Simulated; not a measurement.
For AuSn (P6_3/mmc), PBEsol, DFPT electron-phonon coupling, linearised Boltzmann equation gives a transport coupling λ_tr = 0.487 and a Drude plasma energy ħω_p = 7.55 eV along x (a = (4.34, 0.00, 0.00) Å; b = (-2.17, 3.76, 0.00) Å; c = (0.00, 0.00, 5.53) Å).

Problem. Estimate the resistivity at 300 K from the high-temperature formula ρ = 2π λ_tr k_B T / (ħ ε₀ ω_p²), and say how the full Boltzmann solution compares.

Solution. The scattering rate is 1/τ = 2π λ_tr k_B T/ħ = 1.20e14 s⁻¹ and ω_p = 1.15e16 s⁻¹, so ρ ≈ 10.3 μΩ·cm. The Boltzmann solution gives 10.1 μΩ·cm, 0.98 times the estimate.

A metal at this level (no band gap). Only scattering by harmonic phonons is included (no impurities, grain boundaries, electron-electron scattering or thermal expansion). Spin-orbit coupling is left out, which matters with elements this heavy. The self-energy correction of the phonons between q points moved λ by a fraction of 0.034. The squared frequency of the phonon mode least converged on the k mesh is uncertain by a fraction of 0.27. Halving the electron mesh (24x24x16) moves the resistivity by up to 6 % at 300 K, the coupling by up to 5 %. Smearing 0.20 eV; phonons on a 4x4x3 q mesh, which this run doesn't test.

Formula and space group known from diffraction (Crystallography Open Database), not checked to be the room-temperature form: AuSn (P6_3/mmc).
